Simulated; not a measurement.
Consider Li2Ca in the cubic Laves (MgCu2 type) structure (space group Fd-3m, No. 227; a = 8.673 Å). Axes: x, y, z lie along the cube axes.

The values are results of an electronic-structure code, PBEsol, PAW, cutoff 420 eV, without spin-orbit coupling, not measurements.

Strains are applied to the cell and any free atomic positions relax.

One change was made to it. Results:

| quantity | base | after |
|---|---|---|
| pressure | 0.0 GPa | -1.8 GPa |
| energy relative to the base (free energy F) | 0 meV/atom | +25 meV/atom |
| band gap | zero | zero |

Q: What was done to the base?
A. isotropic strain +4.68 %
B. uniaxial strain ε_xx = +0.94 %
C. uniaxial strain ε_yy = −0.71 %

A: A, isotropic strain +4.68 %. For comparison, the energy relative to the base in the other runs: uniaxial strain ε_xx = +0.94 % gives +0.2 meV/atom; uniaxial strain ε_yy = −0.71 % gives +0.1 meV/atom.

Stability against distortions was not tested.
